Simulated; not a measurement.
This input is the reference run, CuI in the wurtzite structure (space group P6_3mc, No. 186), computed with PBEsol (PAW, no spin-orbit coupling):

Input:
```yaml
crystal:
  lattice:
    - [4.1869873566, 0, 0]
    - [-2.0934936783, 3.6260374161, 0]
    - [0, 0, 6.897793747]
  atoms:
    - { symbol: Cu, position: [0.6666666667, 0.3333333333, 0.873727055] }
    - { symbol: Cu, position: [0.3333333333, 0.6666666667, 0.373727055] }
    - { symbol: I, position: [0.6666666667, 0.3333333333, 0.501272945] }
    - { symbol: I, position: [0.3333333333, 0.6666666667, 0.001272945] }
basis: { ecutwfc: 420, ecutrho_ratio: 4, xc_grid: 2, fft_grid_basis: typed }
kpoints: { mp_grid: { grid: [16, 16, 9] } }
hamiltonian:
  xc: pbesol
  dispersion: none
  pseudopotentials: { kind: paw }
scf: { occupations: { method: fermi_dirac, width: 0.0259 }, convergence: { dr2_threshold: 0.0000000004 } }
output: { forces: true, stress: true }
checkpoint: { write: state.ck, write_every: 1000 }
```

**Question.** Write the input for this change: 0.314 electrons added to each cell, a density of 3.0×10^21 cm⁻³, with a uniform compensating background and a 300 K Fermi–Dirac width. Hold the cell fixed and relax the atoms until forces are below 0.005 eV/Å, in at most 30 steps.

**Answer.** 
Input:
```yaml
crystal:
  lattice:
    - [4.1869873566, 0, 0]
    - [-2.0934936783, 3.6260374161, 0]
    - [0, 0, 6.897793747]
  atoms:
    - { symbol: Cu, position: [0.6666666667, 0.3333333333, 0.873727055] }
    - { symbol: Cu, position: [0.3333333333, 0.6666666667, 0.373727055] }
    - { symbol: I, position: [0.6666666667, 0.3333333333, 0.501272945] }
    - { symbol: I, position: [0.3333333333, 0.6666666667, 0.001272945] }
basis: { ecutwfc: 420, ecutrho_ratio: 4, xc_grid: 2, fft_grid_basis: typed }
kpoints: { mp_grid: { grid: [16, 16, 9] } }
hamiltonian:
  xc: pbesol
  dispersion: none
  pseudopotentials: { kind: paw }
total_charge: -0.31417
scf: { occupations: { method: fermi_dirac, width: 0.0259 }, convergence: { dr2_threshold: 0.0000000004 } }
relax: { f_tol: 0.005, max_steps: 30 }
output: { forces: true, stress: true }
checkpoint: { write: state.ck, write_every: 1000 }
```
This is the input that was run.

Charged cell with a jellium background: band edges are those of the host's band count, energies are not comparable with the neutral cell, and many-body gap narrowing is missing. Stability against distortions was not tested. All final runs are without spin polarisation. This is not the structure that CuI has at room temperature and ambient pressure.
